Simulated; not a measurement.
# Ir: response to strain

The parent structure is Ir in the fcc (Cu type) structure (space group Fm-3m, No. 225; a = 3.812 Å; relaxed with 0.1 eV smearing). Axes: x, y, z lie along the cube axes.

Strains are applied to the cell and any free atomic positions relax; under biaxial strain the out-of-plane vector relaxes too.

Computed with Kohn–Sham DFT with the LDA functional, run with PAW and 420 eV plane waves, no SOC.

Candidates:
(a) biaxial strain −1.25 %, plane normal [111], relaxed out of plane
(b) biaxial strain −0.83 %, plane normal [111], relaxed out of plane
(c) biaxial strain +1.25 %, plane normal [111], relaxed out of plane

**Question.** Order them by out-of-plane strain, lowest first.

**Answer.** (c) biaxial strain +1.25 %, plane normal [111], relaxed out of plane (-0.66 %), (b) biaxial strain −0.83 %, plane normal [111], relaxed out of plane (+0.44 %), (a) biaxial strain −1.25 %, plane normal [111], relaxed out of plane (+0.67 %)

Whether these cells are dynamically stable was not tested. All final runs are without spin polarisation.
